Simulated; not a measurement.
# Uncharged defects in Al (fcc): r2SCAN from PBE

Each row is the formation energy of a neutral defect against the perfect crystal and the reservoirs named with it. Values in eV. V_X is an empty X site, X_Y an X atom on a Y site, X_i an atom off the sites. Rows that turn metallic or change their spin order or moment between the two levels are left out.

Computed with an electronic-structure code (plane waves, PAW), its PAW set soft_1, cutoff 420 eV, 500 eV for r2SCAN. The structures are at rest with PBE, within the held lattices; other levels are single points on them. Neutral cells; Fermi-Dirac smearing of at most 0.10 eV in the solids, energies taken to zero width. The lattices are those relaxed with PBE, so at other levels the solids can be strained, which adds to the spread. A dispersion term (D3(BJ), or D4 for r2SCAN) was computed beside these levels and is taken off wherever the name lacks it. Space groups of crystals are read within 0.01 Å. Nuclei at rest; no vibrational terms. Spin-orbit coupling is left out. No search over spin orders was made beyond those shown. Values are for these cell sizes. Mesh and cell size may move defect energies by 0.1 eV or more.
- A cell is symmetric and got no random move, so less symmetric positions weren't tried (all rows).
- A relaxation starts from a structure prepared with the learned potential CHGNet (all rows).
- A relaxation runs on a coarser mesh than the energies (all rows).

```json
[
 {"system": "1. Mo_Al (64 sites; Mo (bcc))", "spin state with PBE": "solids without spin", "PBE": "-0.75", "r2SCAN": "-0.76"},
 {"system": "2. Nb_Al (64 sites; Nb (bcc))", "spin state with PBE": "solids without spin", "PBE": "-0.96", "r2SCAN": "-1.05"},
 {"system": "3. Ni_Al (64 sites; Ni (fcc))", "spin state with PBE": "Ni: net moment 0.6 μB a cell", "PBE": "-0.73", "r2SCAN": "-0.54"},
 {"system": "4. W_Al (64 sites; W (bcc))", "spin state with PBE": "solids without spin", "PBE": "-0.23", "r2SCAN": "…"},
 {"system": "5. Si_Al (64 sites; Si (diamond))", "spin state with PBE": "solids without spin", "PBE": "0.47", "r2SCAN": "0.70"},
 {"system": "6. Ru_Al (64 sites; Ru (hcp))", "spin state with PBE": "solids without spin", "PBE": "-1.39", "r2SCAN": "-1.42"},
 {"system": "7. Pd_Al (64 sites; Pd (fcc))", "spin state with PBE": "solids without spin", "PBE": "-1.47", "r2SCAN": "-1.40"}
]
```

Question: Fit a straight line of the r2SCAN value against the PBE value to the complete rows and predict the withheld entry.

Answer: With x = the PBE value and y = the r2SCAN value, the six complete rows give Σx = -4.83, Σy = -4.47, Σx² = 6.3309, Σxy = 6.3330. The slope is b = (nΣxy − ΣxΣy)/(nΣx² − (Σx)²) = 1.119 and the intercept a = (Σy − bΣx)/n = 0.156 eV. The fitted rows themselves scatter about the line by 0.09 eV (root mean square; median size 0.08), most for row 2 (-0.13). For row 4, x = -0.23 gives y = 0.156 + (1.119) × (-0.23) = -0.10 eV. The run itself gives -0.20 eV, so the line misses by 0.10 eV.

The program is an electronic-structure code.
